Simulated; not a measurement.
Starting structure for a constructed model of the (111) surface of fcc Au, a layer of V in place of the third plane (bottom of the slab: a bare face, its two planes held).

```yaml
crystal:
  lattice:
    - [2.93959, 0.00000, 0.00000]
    - [-1.46980, 2.54576, 0.00000]
    - [0.00000, 0.00000, 28.50000]
  atoms:
    - { symbol: Au, position: [0.33333, 0.66667, 0.28588] }
    - { symbol: Au, position: [0.66667, 0.33333, 0.37010] }
    - { symbol: Au, position: [0.00000, 0.00000, 0.45431] }
    - { symbol: V, position: [0.33333, 0.66667, 0.54211] }
    - { symbol: Au, position: [0.66667, 0.33333, 0.62990] }
    - { symbol: Au, position: [0.00000, 0.00000, 0.71412] }
```

Level of theory: PBE (plane waves to 420 eV, PAW).

Slab: 6 atoms, 12.2 Å thick at the start; k 15x15x1, smearing 0.1 eV, dipole-corrected; 2 atoms held, the rest relaxed; symmetry of the start imposed; spin-polarised, no spin-orbit, no U. Held atoms (counted from 1): 1, 2.

Q: Which atoms move most when this structure relaxes, how far, and what energy is gained?

A: the energy falls by 0.49 eV. The run ends with a moment of 0.0 μB a cell. In PBE it is, or lies within 0.01 eV a 1x1 cell of, the lowest of the 2 structures of its composition computed so far; larger cells were not tried. Moves over a fifth of the largest (Å, atoms counted from 1):

```
atom    Δx    Δy     Δz
----  ----  ----  -----
Au5   0.00  0.00  -0.68
Au6   0.00  0.00  -0.63
V4    0.00  0.00  -0.32
```

Path of the relaxation:

```csv
step,E − E_final (eV),largest force component (eV/Å)
1,0.493,1.226
2,0.185,0.467
3,0.074,0.239
4,0.019,0.124
5,0.000,0.013
6,0.000,0.013
```
